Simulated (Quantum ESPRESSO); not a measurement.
## Several settings converged on ZnTe (R3m, 2 atoms in the cell)

```
CELL_PARAMETERS angstrom
      2.15021    -1.24142     3.51127
      0.00000     2.48284     3.51127
     -2.15021    -1.24142     3.51127
ATOMIC_POSITIONS crystal
  Zn 0.00475 0.00475 0.00475
  Te 0.25000 0.25000 0.25000
```

Base method: PBE, SSSP 1.1.2 efficiency (PBE) pseudopotentials (plane waves; Quantum ESPRESSO).

Base settings: ecutwfc = 50 Ry; ecutrho = 400 Ry; occupations = smearing; smearing = fd; degauss = 0.0036749 Ry; potentials = {Zn: Zn_pbe_v1.uspp.F.UPF, Te: Te_pbe_v1.uspp.F.UPF}; K_POINTS = automatic 3 3 3 0 0 0; conv_thr = 1e-11 Ry.

The count of work is k-points × plane waves × bands × iterations; it is no time. 

**The cutoff, with the potentials from the GBRV library**

Level: DFT, PBE, plane waves, GBRV 1.5 ultrasoft (PBE) pseudopotentials.

In this ladder: pseudopotentials = {Zn: zn_pbe_v1.uspp.F.UPF, Te: te_pbe_v1.uspp.F.UPF}. Moved along: ecutrho, at five times ecutwfc. These are in effect the base's potentials, since SSSP takes its Zn and Te files from GBRV: the names differ only in case, and at 50 Ry both sets give 3.77 GPa.

The second cell is the first with its lattice scaled by 0.98.

The mesh stays at the base's, so the ladder's end is converged at best in this setting alone.

Only quantities that move along the ladder and can be compared are tabulated; the gap is left out on so coarse a mesh.

| ecutwfc | free energy less the last step's (meV/atom) | energy of the compressed cell less the first (meV/atom) | pressure (GPa) | count of work / last |
|---|---|---|---|---|
| 22 Ry | 7694.01 | 72.29 | -213.97 | 0.13 |
| 28 Ry | 874.27 | 117.14 | -32.47 | 0.15 |
| 35 Ry | 47.55 | 59.74 | 1.73 | 0.21 |
| 42 Ry | 23.23 | 61.32 | 3.94 | 0.31 |
| 50 Ry | 13.51 | 61.39 | 3.77 | 0.36 |
| 60 Ry | 9.54 | 61.21 | 3.98 | 0.46 |
| 75 Ry | 3.97 | 61.15 | 3.85 | 0.65 |
| 100 Ry | 0.00 | 61.19 | 3.95 | 1.0 |

Coarsest ecutwfc that holds the energy of the compressed cell less the first within 2 meV/atom of the last step, with all finer ones: 35 Ry, at 0.21 of the last step's count of work; the step before is off by 56 meV/atom.

Coarsest ecutwfc that holds the free energy within 5 meV/atom: not settled: the last two steps still differ by 4.0 meV/atom, over half the tolerance, so the ladder does not show it.

Coarsest ecutwfc that holds the pressure within 0.5 GPa of the last step, with all finer ones: 42 Ry, at 0.31 of the last step's count of work; the step before is off by 2.2 GPa.

At the lowest cutoff the pressure lies 218 GPa under the last step's, the usual sign of Pulay stress in an incomplete plane-wave basis.

**The density cutoff**

The mesh stays at the base's, so the ladder's end is converged at best in this setting alone.

Only quantities that move along the ladder and can be compared are tabulated; the gap is left out on so coarse a mesh.

```tsv
ecutrho	free energy less the last step's (meV/atom)	pressure (GPa)
100 Ry	-1.13	3.87
150 Ry	-0.11	3.78
200 Ry	-0.03	3.77
250 Ry	0.01	3.77
300 Ry	0.02	3.77
400 Ry	0.01	3.77
500 Ry	0.00	3.77
600 Ry	0.00	3.77
800 Ry	0.00	3.77
```

Coarsest ecutrho that holds the free energy within 1 meV/atom of the last step, with all finer ones: 150 Ry; the step before is off by 1.1 meV/atom.

Coarsest ecutrho that holds the pressure within 0.05 GPa of the last step, with all finer ones: 150 Ry; the step before is off by 0.09 GPa.

On the base run: the starting cell has typed, rounded lattice constants, without a prior relaxation at this level. Its lattice was rescaled by up to half a per cent. One atom was moved a little off its site on purpose. In the base run, with a pressure of about 4 GPa the cell is away from its equilibrium volume at this level.
